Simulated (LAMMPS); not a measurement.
Simulation of a free film of Si (diamond structure), 20 Å thick, normal along the third conventional axis, 1080 atoms, heated at 3e+12 K/s.

Model: classical MD, pair style sw, file Si.sw; code LAMMPS.

Task: What does the simulation give for the melting temperature on heating, the first temperature step at which 5 % of the atoms have moved over 2 Å?

Result: melting temperature on heating: about 1900 K (steps of 51 K); first temperature step at which 5 % of the atoms have moved over 2 Å: 1822 K.
